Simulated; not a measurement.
BaAl4 (I4/mmm, No. 139) was calculated with RPBE (plane waves, PAW).

Settings: plane-wave cutoff 520 eV, scalar-relativistic PAW data made under PBE.

Computed at the level's own relaxed cell.

Task: What does this level give for the equilibrium volume per atom, equilibrium lattice constant a and lattice parameter c?

Result: 
* **equilibrium volume per atom**: 24.29 Å³/atom
* **equilibrium lattice constant a**: 4.612 Å
* **lattice parameter c**: 11.420 Å

Note: the volume lies 7 % above that of the published cell; the bulk modulus comes from volumes at which shape and atoms were relaxed.

Spin–orbit coupling is not included.

The computed numbers hold no vibrational or temperature effects.
